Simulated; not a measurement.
# What biaxial strain +2.37 %, plane normal [110], relaxed out of plane does to YN

The reference is YN in the rock salt structure (space group Fm-3m, No. 225; a = 4.8957 Å). Axes: x, y, z lie along the cube axes.

It is then changed as follows: tensile biaxial strain of 2.37 % in the plane normal to [110], as in epitaxy on a mismatched substrate; the out-of-plane cell vector and the atoms relax.

Computed with r2SCAN (PAW; 500 eV plane waves; without spin-orbit coupling). Γ-centred 12×12×12 mesh, Fermi–Dirac width 0.05 eV.

| quantity | base | changed | shift |
|---|---|---|---|
| space group | Fm-3m (No. 225) | Immm (No. 71) | – |
| energy relative to the base (free energy F) | 0 meV/atom | +19 meV/atom | +19 meV/atom |
| pressure (mean of the normal stresses, compression positive) | 0.00 GPa | -5.65 GPa | -5.65 GPa |
| band gap | 0.58 eV | 0.52 eV | -0.065 eV |
| gap character | – | indirect, Γ → T | – |
| smallest direct gap | 0.98 eV | 0.95 eV | -0.03 eV |
| electron mass | 1.3 mₑ along k, 0.15 mₑ across (at X) | 1.3 mₑ along k, 0.16 mₑ across (at T) | – |
| valence-band top at Γ (three highest levels, from the VBM) | 0.00, 0.00, 0.00 eV | 0.00, -0.15, -0.16 eV | – |
| out-of-plane strain | – | -1.05 % | – |
| ratio −ε⊥/ε∥ | – | 0.44 | – |

Final structure (turned so that z lies along the plane normal):

```
YN
1.0
    0.00000     0.00000    -3.42557
   -1.77190     2.50585    -1.71279
    1.77190     2.50585    -1.71279
N Y
1 1
Direct
  0.00000   0.00000   0.00000
  0.50000   0.50000   0.50000
```

A biaxial case was relaxed in a doubled cell and then solved in the primitive one. Masses are band curvatures over ±0.01 Å⁻¹ around the edge. Along k means along the line from Γ to the band edge. No phonon test of stability was made. Labels are those of the standard path for the cell's own space group.
